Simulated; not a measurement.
Worked example: self-consistent single point of Zr (Im-3m, 1 atom in the cell) in the unnamed code.

Method of the run: LDA (PW92), default PAW files made with PBE (plane waves; the unnamed code).

```
Zr
1.0
   -1.81000     1.81000     1.81000
    1.81000    -1.81000     1.81000
    1.81000     1.81000    -1.81000
Zr
1
Direct
  0.00000   0.00000   0.00000
```

Reference input (self-consistent single point, DFT, LDA (PW92), plane waves, default PAW files made with PBE): basis.ecutwfc = 30.9 Ry; kpoints.mp_grid.grid = 10 10 10; hamiltonian.xc = lda; hamiltonian.pseudopotentials = {kind: paw} (the program's default PAW files); scf.occupations.method = cold; scf.occupations.width = 0.0037 Ry. This run's input differs from it in these lines:

Unnamed-code input:
```diff
@@ -16,3 +16,3 @@
 scf:
-  occupations: { method: cold, width: 0.0037 Ry }
+  occupations: { method: cold, width: 0.0007 Ry }
 output:
```

Output, abridged:

```
SCF iter   1: F=—  HF=-4077.335866 eV  |F-HF|=—  |Δ(HF+E_count)|=         —  Δρ=6.45e-3  dr2=7.50e-3  ethr=1.77e-3  ⟨swp⟩=5.3  Hψ=2701  notcnv=0
all-band conjugate gradients solve this SCF's bands
preconditioner: auto → none
SCF iter   2: F=—  HF=-4077.334026 eV  |F-HF|=—  |Δ(HF+E_count)|=   1.84e-3  S|Δr|=    0.00e0  Δρ=2.81e-3  dr2=8.82e-4  ethr=6.25e-5  ⟨swp⟩=2.0  Hψ=1026  notcnv=0  defer=8
SCF iter   3: F=—  HF=-4077.334042 eV  |F-HF|=—  |Δ(HF+E_count)|=   1.57e-5  S|Δr|=    0.00e0  Δρ=6.96e-4  dr2=5.34e-5  ethr=7.35e-6  ⟨swp⟩=1.0  Hψ=462  notcnv=0  defer=8
SCF iter   4: F=—  HF=-4077.334045 eV  |F-HF|=—  |Δ(HF+E_count)|=   2.60e-6  S|Δr|=    0.00e0  Δρ=2.96e-5  dr2=6.26e-8  ethr=8.33e-10  ⟨swp⟩=5.0  Hψ=2371  notcnv=0
SCF iter   5: F=-4077.334045 eV  HF=-4077.334045 eV  |F-HF|=3.00e-11  |Δ(HF+E_count)|=   1.83e-8  S|Δr|=    0.00e0  Δρ=4.00e-6  dr2=1.32e-9  ethr=5.22e-10  ⟨swp⟩=2.0  Hψ=1406  notcnv=0
SCF 1 converged in 5 iterations: F = -4077.334045 eV  dr2 = 1.32e-9
Stability not checked (fill_not_monotonic)
Free energy (F): -4077.334045 eV
Internal energy: -4077.333983 eV  (E = F + TS)
E sigma→0 (E₀):  -4077.334024 eV
Entropy (-TS):   -0.000062 eV (-0.062 meV/atom)
Fermi energy:    13.241690 eV
--- Forces (eV/Å), atoms counted from 1 ---
  atom   1  Zr    -0.00000000     0.00000000    -0.00000000
--- Stress (GPa, compression-positive) ---
      -10.242561      -0.000000       0.000000
       -0.000000     -10.242561      -0.000000
        0.000000      -0.000000     -10.242561
  P = ⅓ Tr σ = -10.2426 GPa (-102.426 kbar)
  The stress holds the Pulay correction. Without it, at fixed plane waves, as pw.x and ABINIT print it: P = -10.2546 GPa
```

The run converged in 5 iterations. Against the reference run the free energy hardly moves (within 1 meV/atom) and the pressure goes from -10.05 to -10.24 GPa. So narrow a smearing needs a denser k-mesh in a metal than the 10 × 10 × 10 one kept here, so this small shift may be sampling error and isn't a converged effect of the width.

The starting cell comes from a database of published, mostly measured structures (it also holds non-ambient and calculated ones), without a prior relaxation at this level. Body-centred cubic Zr is the high-temperature phase; at room temperature and ambient pressure Zr is hexagonal. With a pressure of about -10 GPa the cell is larger than its static equilibrium volume at this level. The unnamed code's pressure includes its estimate of the finite-basis (Pulay) stress.
